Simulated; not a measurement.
Functionals compared on F on the 1x1 (100) surface of rock-salt MgO (cut with top plane Mg + O), one in a 2x2 cell, started at the site 'top Mg', in the program (plane waves, PAW). The structure was relaxed with PBE; the other rows are single points on it, each with its references at the same level. Cutoff 420 eV (500 eV for r2SCAN). The points keep PBE's geometry, so the relaxation of a polaron and the settling of charge on one site are left out.

Set-up: 33 atoms, 6.4 Å thick at the start under the adsorbate (thin: gaps and levels are the slab's own); mesh 3x3x1; 0.01 eV smearing; dipole correction on; 16 atoms held, the rest relaxed; start symmetry kept, larger cells not searched; spin-polarised, ending with about 1.0 μB a cell, a value that depends on the mesh; orders that need a larger cell were not tried, no spin-orbit, no U, no dispersion correction. The slab shows no gap on its mesh. These notes are the PBE run's. RPBE: The program's check for a lower electronic state was not made. r2SCAN: The program's check for a lower electronic state was not made. Adsorption energies are against ½ F2(g). A negative adsorption energy means that the adsorbate is more stable on the surface than in its reference.

```tsv
functional	adsorption energy (eV)
PBE	-0.87
RPBE	-0.86
r2SCAN	?
```

### Question
Fill in the missing entries.

### Answer

- r2SCAN, adsorption energy (eV): -0.78

The program is a first-principles code.
